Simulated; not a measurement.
Substrate model: beta-cristobalite SiO2(111) with single silanols, 2x2 cell, lowest Si atoms H-capped and held; cell 10.3 x 10.3 Å at 60°; in-plane lattice constant set by hand; about 7 Å thick over the host's atoms, 24 atoms held. Calculation: PBE-D3(BJ) (plane waves to 420 eV, PAW). Sampling: 1x1x1 k points. The slab states were run without spin polarisation. Slab thickness, cell and mesh are as stated and are not converged limits. All energies are electronic energies at 0 K, without vibrations. Each state was relaxed from one prepared geometry.

One H2O a cell is brought to the surface left by an earlier step (GeCl4 exchanges a ligand with a surface O-H group and HCl forms), after HCl has left. Relaxed result near the molecule:

```csv
atom,x (Å),y (Å),z (Å)
Si(12),7.410,4.547,7.598
O(50),7.651,4.075,9.158
H(55),9.348,8.214,9.524
Ge(a0),7.949,4.999,10.622
Cl(a2),6.687,4.149,12.124
Cl(a3),7.397,7.057,10.285
Cl(a4),10.010,4.794,11.105
O(b0),8.454,6.712,13.521
H(b1),7.575,6.472,13.857
H(b2),8.352,7.630,13.223
```

Question: What is the adsorption energy against the free H2O and the slab before, and how much of it is dispersion?

Answer: -0.12 eV (negative: bound); the D3 term gives -0.08 eV of it. This holds for the weakly held geometry above, with the water over the GeCl3 group and no hydrogen bond to a silanol; other sites were not searched and may bind water more strongly. Its closest contacts to the rest of the cell: H(b1)...Cl(a2) 3.03 Å, H(b2)...Cl(a3) 3.14 Å, O(b0)...Ge(a0) 3.41 Å.

The cristobalite slab is an idealised model of a hydroxylated silica surface, not a relaxed bulk phase.
